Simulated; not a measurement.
Consider this model of amorphous Si$_{24}$O$_{49}$H$_{2}$.

```xyz
75
Lattice="9.9862 -0.5865 -0.9022 -0.5865 10.0702 -0.1956 -0.9022 -0.1956 11.5962" Properties=species:S:1:pos:R:3 pbc="T T T"
Si     5.1023     6.3500     4.5489
Si     8.2105     6.8288     1.2393
Si     8.1308    -0.0892     9.0481
Si     6.2630     3.2205     8.3192
Si     8.3356     7.1237     8.4362
Si    -0.1616     2.3911    11.3177
Si     9.0491     1.7934     1.4286
Si     6.8956     5.4873     6.6976
Si     6.8324     5.2140    10.3959
Si     5.4160     7.5814     2.6161
Si     1.3142     3.7592     7.0534
Si     6.6284     2.0094     3.0672
Si     3.8274     5.7608    10.7536
Si     9.1560     2.8119     4.1105
Si     4.4379     8.7960     0.1933
Si    -0.2259     6.3196     7.3920
Si     3.9300     2.7892     3.0752
Si     6.1705     1.1095     7.2692
Si     7.5906     9.3732     0.0522
Si     2.6231     4.9278     4.6893
Si    -0.1508     6.3229     4.5245
Si     4.6446     0.4507     4.5331
Si     3.3570     1.4283     0.2085
Si     2.1397     3.4303     9.8862
O      4.6422     5.0997     0.5206
O      8.9161     4.4008     3.7868
O     -0.2232     2.9944     0.9911
O      5.5171     3.1978     3.1604
O     -0.2210     7.1248     5.9541
O      4.0068    -0.0584     0.0611
O     -0.6259     7.2616     3.2824
O      8.4946     8.6738     8.8339
O      8.0709     5.4184     0.4152
O      7.3400    -0.1063    10.4471
O      0.0040     3.0793     6.3619
O      8.4349     7.9709     0.0896
O      7.0949     6.9740     7.3554
O      6.3626     5.5951     5.1846
O      7.7019     2.1167     4.2879
O      1.7209     1.3413     0.1678
O     -0.2108     7.3549     8.6405
O      7.2114     2.4080     7.2105
O      5.1940     1.9420     8.3709
O      7.0345    -0.1436     7.8462
O      5.3683     5.9080    10.1947
O      6.8168     3.6763     9.7950
O      1.7773     2.9359     8.3625
O      4.9453     6.0161     2.9333
O      8.9677     0.1661     1.3816
O      8.0109     6.0510     9.6236
O      1.3686     5.8452     4.2422
O      3.7354     5.9705     5.2960
O      4.2580     8.2936     1.7488
O      1.0256     5.3097     7.4828
O      7.4596     2.2126     1.6593
O      3.2648     7.3125    10.8204
O      8.3890     4.8327     6.6404
O      3.6151     1.6981     4.2518
O      5.8184     0.5884     3.3454
O      2.4297     3.8335     5.8759
O      5.3691     0.6076     5.9772
O      9.0018     1.2836     9.0996
O     -0.0890     2.7929     3.6691
O      6.8874     7.4219     1.9830
O      3.7045     2.1025     1.6354
O      2.9576     4.8316     9.7223
O      0.7633     3.6400    10.7900
O      5.4902     7.9419     4.2363
O      2.9694     2.2043    10.5925
O      5.9806     9.2823     0.1947
O      5.8317     4.6097     7.5699
O      3.1334     9.1774     4.3348
O      3.0345     4.1092     3.3412
H      4.7603     5.3735     1.4591
H      2.2447     9.3353     3.9810
```

These are PBE, scalar-relativistic without spin-orbit coupling (plane waves to 420 eV, PAW) values and carry that method's errors.

Preparation: random packing, a CHGNet melt and quench, and a DFT relaxation. O atoms were pushed apart under 1.9 Å during the dynamics, to hinder bonds among them. The hot cell started wider than the set density and was brought back towards it in steps. It is the lowest in DFT energy of 2 quenches. It is a model cell: composition and starting density were chosen by hand, and all elements were melted together. No dispersion term was used. A short ab initio anneal came between quench and relaxation. Its density started from a set value of 2.10 and ended at 2.10 g/cm³. Cooling (nominally 980 K/ps over its main leg) ran many orders faster than in experiment, which tends to leave more defects and strain. One small periodic cell is one sample of the glass; other quenches scatter about these values. The volume was held where the preparation left it and the shape relaxed, at a PBE pressure of 2.5 GPa. Stress components on the final sampling reach 2.6 GPa.

Neighbours within Si-Si 2.60 Å, Si-O 1.90 Å, Si-H 1.70 Å, O-O 1.58 Å, O-H 1.16 Å, H-H 0.90 Å count as bonded. Two cations that share two anions don't count as bonded, nor two that share one unless they lie closer than Si-Si 2.38 Å.

Problem. Give the coordination numbers, mean bond lengths and angles.

Solution. 
```
Property                                                         Result
---------------------------------  ------------------------------------
Mean coordination of Si by anions                      4.00 (24 with 4)
Mean coordination of O                                 2.00 (49 with 2)
Mean coordination of H                                  1.00 (2 with 1)
Mean Si-O bond                     1.635 Å (spread 0.018 Å, 96 counted)
Mean O-H bond                       0.977 Å (spread 0.008 Å, 2 counted)
Bond angle at Si                               mean 109.4°, spread 5.5°
Bond angle at O                               mean 129.0°, spread 18.1°
```

Problem. List the pairs of like atoms that count as bonded by the rules above.

Solution. There are none by these rules.
